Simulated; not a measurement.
Troubleshooting the program: a failed run on a (100) slab of PbTiO3 (cut from a parent of space group no. 99; 15 atoms in the cell). The aim is a self-consistent single point with DFT, PBE, plane waves, PAW files.

Cell that was meant: a = 3.9000 Å, b = 4.1500 Å, c = 23.7500 Å, α = 90.00°, β = 90.00°, γ = 90.00°.

Part of the input:

Input:
```yaml
    - [0.000000, 4.150000, 0.000000]
    - [0.000000, 0.000000, 23.750000]
  atoms:
    - { symbol: Ti, position_ang: [0.516730, 0.540168, 0.295355] }
    - { symbol: Ti, position_ang: [0.490753, 0.537799, 0.460370] }
    - { symbol: Ti, position_ang: [0.493264, 0.544397, 0.622036] }
    - { symbol: Pb, position_ang: [0.002948, -0.009113, 0.378789] }
    - { symbol: Pb, position_ang: [0.005257, 0.007665, 0.537937] }
    - { symbol: Pb, position_ang: [0.010553, 0.005129, 0.704947] }
    - { symbol: O, position_ang: [0.512183, 0.116868, 0.293574] }
    - { symbol: O, position_ang: [0.493763, 0.614022, 0.377696] }
    - { symbol: O, position_ang: [-0.008607, 0.616673, 0.294690] }
    - { symbol: O, position_ang: [0.475640, 0.107551, 0.458470] }
    - { symbol: O, position_ang: [0.501232, 0.593367, 0.540099] }
    - { symbol: O, position_ang: [0.007652, 0.631489, 0.457900] }
    - { symbol: O, position_ang: [0.493939, 0.112917, 0.621846] }
    - { symbol: O, position_ang: [0.518747, 0.604547, 0.707964] }
    - { symbol: O, position_ang: [-0.014056, 0.598513, 0.625171] }
kpoints:
  mp_grid: { grid: [3, 3, 1] }
hamiltonian:
```

The program printed (abridged):

```
WARN basis.ecutwfc = 420 eV, the default
WARN dft: RAYON_NUM_THREADS=1 ignored (pool sized by the plan → 1); use --threads N
Pseudopotentials: kind: paw
Pseudopotential: Ti, paw, valence charge 12
Pseudopotential: Pb, paw, valence charge 14
Pseudopotential: O, paw, valence charge 6
Error: SCF: the overlap matrix is not positive definite, so this SCF or pass stopped before solving anything: energies and bands computed with it would not be physical. With PAW pseudopotential files every eigenvalue of that matrix must be above 0; at 5 of 5 k-points the lowest is not, and the worst, at k-point 1 (counted from zero), is -3.8e-1 (as computed, with no allowance for rounding). The cause is the files, the structure or the cutoff, not the eigensolver. Where the projector spheres of two atoms overlap (a projector without an augmentation charge has none), move the closest atoms apart or use files with smaller projector spheres; norm-conserving files [...]
```

**Question.** From the messages shown, name the fault and mend the input.

**Answer.** The fault is this: fractional positions typed under position_ang; here the program stops on it instead of giving results. To fix it, make label and numbers agree, by changing either. The program stopped before any SCF iteration.

On the sound input: the starting cell has typed, rounded lattice constants, without a prior relaxation at this level. The slab is cut from that crystal, and its faces are unrelaxed. Its atoms were displaced at random. Spin polarisation is off, though cut faces can carry moments; a gap of a slab can lie between surface states. The two faces of this cut differ, and no dipole correction was used. Forces in this geometry exceed 1 eV/Å.
